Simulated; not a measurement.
These are PBE (plane waves to 420 eV, PAW) values and carry that method's errors.

Plane-averaged electrostatic potential energy along the normal, in eV from the Fermi level, for the (111) surface of germanium, Sb on one of 1 atoms of the third shell, H on every dangling bond (bottom of the slab: H on every dangling bond, no Sb, free):

(z (Å), V (eV)): (3.61, 3.95); (3.89, 3.95); (4.17, 3.95); (4.44, 3.95); (4.72, 3.95); (5.00, 3.95); (5.28, 3.95); (5.56, 3.95); (5.83, 3.95); (6.11, 3.94); (6.39, 3.93); (6.67, 3.91); (6.94, 3.86); (7.22, 3.74); (7.50, 3.48); (7.78, 2.77); (8.06, 1.66); (8.33, 1.86); (8.61, 1.62); (8.89, -0.53); (9.17, -3.58); (9.44, -6.30); (9.72, -8.69); (10.00, -9.81); (10.28, -9.23); (10.56, -7.07); (10.83, -4.51); (11.11, -1.65); (11.39, 0.83); (11.67, 1.63); (11.94, 1.01); (12.22, -1.31); (12.50, -4.22); (12.78, -6.77); (13.06, -8.94); (13.33, -9.80); (13.61, -8.99); (13.89, -6.84); (14.17, -4.36); (14.44, -1.53); (14.72, 0.81); (15.00, 1.50); (15.28, 0.82); (15.56, -1.49); (15.83, -4.17); (16.11, -6.15); (16.39, -7.08); (16.67, -7.64); (16.94, -7.71); (17.22, -7.15); (17.50, -6.81); (17.78, -6.08); (18.06, -4.51); (18.33, -1.95); (18.61, 0.50); (18.89, 1.53); (19.17, 1.39); (19.44, -0.07); (19.72, -2.87); (20.00, -5.64); (20.28, -8.20); (20.56, -9.95); (20.83, -9.98); (21.11, -8.24); (21.39, -5.65); (21.67, -2.73); (21.94, 0.25); (22.22, 1.72); (22.50, 1.46); (22.78, 1.76); (23.06, 2.94); (23.33, 3.39); (23.61, 3.59); (23.89, 3.67); (24.17, 3.71); (24.44, 3.73); (24.72, 3.74); (25.00, 3.74); (25.28, 3.74); (25.56, 3.74); (25.83, 3.74); (26.11, 3.74); (26.39, 3.74); (26.67, 3.74); (26.94, 3.74)

Set-up: 10 atoms, 13.9 Å thick at the start with caps and adatoms (thin: gaps and levels are the slab's own); mesh 8x8x1; 0.025 eV smearing; dipole correction on; 2 atoms held, the rest relaxed; symmetry of the start imposed; spin-polarised, no spin-orbit, no U. The slab shows no gap on its mesh. The starting moment vanished. In PBE it is, or lies within 0.01 eV a 1x1 cell of, the lowest of the 2 structures of its composition computed so far; subsurface sites and larger cells were not tried.

The vacuum level lies 3.74 eV above the Fermi level over the top face and 3.95 eV above it under the bottom face.
